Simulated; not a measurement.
Functionals compared on the (111) surface of silicon, Cl on every dangling bond (bottom of the slab: built like the top, H on every dangling bond, free), in the program (plane waves, PAW). The structure was relaxed with PBE; the other rows are single points on it. Cutoff 420 eV (500 eV for r2SCAN). HSE06 used the coarser mesh 5x5x1.

Slab: 10 atoms, 13.9 Å thick at the start with caps and adatoms (thin: gaps and levels are the slab's own); k 9x9x1, smearing 0.025 eV, dipole-corrected; 2 atoms held, the rest relaxed; start symmetry kept, larger cells not searched; no spin, no spin-orbit, no U. It is one candidate, not shown to be the stable structure of the face. These notes are the PBE run's.

```
functional  gap of the slab on its k-mesh (eV)  highest filled level below the top vacuum level (eV)          rough cost of the single point
----------  ----------------------------------  ----------------------------------------------------  --------------------------------------
PBE                                       0.92                                                  5.79                                       –
r2SCAN                                    1.13                                                  6.00  about 30 core-seconds (a rough figure)
```

The program is an electronic-structure code.
